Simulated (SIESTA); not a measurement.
A self-consistent single point of NiO (R3m, 4 atoms in the cell) with SIESTA.

Method of the run: GGA PBEsol, numerical atomic orbitals TZDP, PseudoDojo PBEsol standard norm-conserving potentials (rewritten from UPF to PSML) run with SIESTA.

The change in words: lattice scaled by 0.98; PAO.BasisSize: TZP → TZDP. Reference geometry:
```yaml
crystal:
  lattice:
    - [4.15910, 2.07955, 2.07955]
    - [2.07955, 4.15910, 2.07955]
    - [2.07955, 2.07955, 4.15910]
  atoms:
    - { symbol: Ni, position: [0.00347, 0.00347, 0.00347], spin: 2.0 }
    - { symbol: Ni, position: [0.50000, 0.50000, 0.50000], spin: -2.0 }
    - { symbol: O, position: [0.25000, 0.25000, 0.25000] }
    - { symbol: O, position: [0.75000, 0.75000, 0.75000] }
```
(The spins are starting values, not results.)

Reference input (self-consistent single point, DFT, GGA PBEsol, numerical atomic orbitals TZP, PseudoDojo PBEsol standard norm-conserving potentials (rewritten from UPF to PSML)): XC.functional = GGA; XC.authors = PBEsol; potentials = PseudoDojo PBEsol standard; PAO.BasisSize = TZP; PAO.EnergyShift = 0.01 Ry; MeshCutoff = 300 Ry; kgrid.MonkhorstPack = 4 4 4; OccupationFunction = FD; ElectronicTemperature = 0.01 eV; Spin = polarized; DM.InitSpin = [1 +2.00, 2 -2.00, 3 +0.00, 4 +0.00]; MaxSCFIterations = 150. This run's input differs from it in these lines:

```diff
@@ -12,5 +12,5 @@
 %block LatticeVectors
-     4.159100000    2.079550000    2.079550000
-     2.079550000    4.159100000    2.079550000
-     2.079550000    2.079550000    4.159100000
+     4.075918000    2.037959000    2.037959000
+     2.037959000    4.075918000    2.037959000
+     2.037959000    2.037959000    4.075918000
 %endblock LatticeVectors
@@ -18,6 +18,6 @@
 %block AtomicCoordinatesAndAtomicSpecies
-     0.054545346    0.054545346    0.054545346  1
-     7.859559925    7.859559925    7.859559925  1
-     3.929779962    3.929779962    3.929779962  2
-    11.789339887   11.789339887   11.789339887  2
+     0.053454439    0.053454439    0.053454439  1
+     7.702368726    7.702368726    7.702368726  1
+     3.851184363    3.851184363    3.851184363  2
+    11.553553090   11.553553090   11.553553090  2
 %endblock AtomicCoordinatesAndAtomicSpecies
@@ -26,3 +26,3 @@
 XC.authors                   PBEsol
-PAO.BasisSize                TZP
+PAO.BasisSize                TZDP
 PAO.EnergyShift              0.01 Ry
```

Output (repeated stretches shortened):

```
reinit: Reading from file input.fdf

reinit: System Name: NiO
reinit: System Label: NiO

NOTE on units for spin output:
{S} is the spin magnetic moment, in units of the Bohr magneton,
assuming a g-factor for the electron spin of exactly 2.
The spin magnetic moment is then numerically equal to the charge inbalance,
in units of electrons, between the spin-up and -down channels.

[...]

POLgen: Polarization orbital for state 2p
Split-norm parameter is too small, (degenerate 2nd zeta):   0.150000
stopping program

Stopping Program from Node:    0
Stopping Program from Node:    0
```

The program stopped before any SCF iteration, while it was generating the basis of oxygen. TZDP asks for a second polarization orbital, and at a split norm of 0.15 SIESTA found that second zeta degenerate. The change of basis size caused the stop, not the scaled lattice.

The starting cell has typed, rounded lattice constants, without a prior relaxation at this level. Its lattice was rescaled by up to half a per cent. One atom was moved a little off its site on purpose. For this run, on top of that: lattice scaled by 0.98.
